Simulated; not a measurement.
zinc blende InSb, (001) cell, on its own PBE lattice.

```yaml
crystal:
  lattice:
    - [4.69647, 0.00000, 0.00000]
    - [0.00000, 4.69647, 0.00000]
    - [0.00000, 0.00000, 6.62475]
  atoms:
    - { symbol: In, position: [0.00000, 0.00000, 0.00000] }
    - { symbol: Sb, position: [0.50000, 0.00000, 0.25000] }
    - { symbol: In, position: [0.50000, 0.50000, 0.50000] }
    - { symbol: Sb, position: [0.00000, 0.50000, 0.75000] }
```

Levels used, each named beside its values: PBE (plane waves to 420 eV, PAW); r2SCAN (plane waves to 500 eV, PAW); HSE06 (plane waves to 420 eV, PAW). Geometries and values that name no level are of the first. Scalar-relativistic, without spin–orbit coupling; with elements this heavy it can move edges by tenths of an eV. Its k-point mesh 7×7×5, Fermi–Dirac width 0.01 eV. HSE06 ran on meshes of its own (4×4×3); its edges and gaps are taken over the mesh and over extra points off it, mostly where PBE has its edges.

All levels ran on one geometry.

```csv
level,mesh,gap (eV),valence edge over the mean potential (eV),conduction edge (eV)
PBE,7×7×5,under 0.05,–,–
r2SCAN,7×7×5,under 0.05,–,–
HSE06,4×4×3,(withheld),–,–
```

Task: What belongs in the gaps?

Result: 
- HSE06, gap (eV): under 0.05
